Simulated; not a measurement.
Base system: PbTiO₃ in the cubic perovskite structure (space group Pm-3m, No. 221; a = 3.936 Å). Axes: x, y, z lie along the cube axes.

Level of theory: r2SCAN (PAW, no spin-orbit coupling), earlier PAW set.

Now apply this change: the cell is compressed by 1.19 % along z with no lateral relaxation; the atoms relax in the strained cell.

### Question
Predict the stress tensor and what it implies for the stiffness.

### Answer
Stress of the strained cell less that of the base (GPa, compression positive):
```
   1.58    0.00    0.00
   0.00    1.58    0.00
   0.00    0.00    4.06
```

Then −Δσ_ii/ε with ε = -0.0119 gives relaxed-ion elastic constants: C33 ≈ 341 GPa, C13 ≈ 133 GPa and C23 ≈ 133 GPa.

No phonon test of stability was made. The final runs are not spin-polarised. Many cubic perovskites are stable only at high temperature; tilts and polar distortions were not tested. This is not the structure that PbTiO3 has at room temperature and ambient pressure.
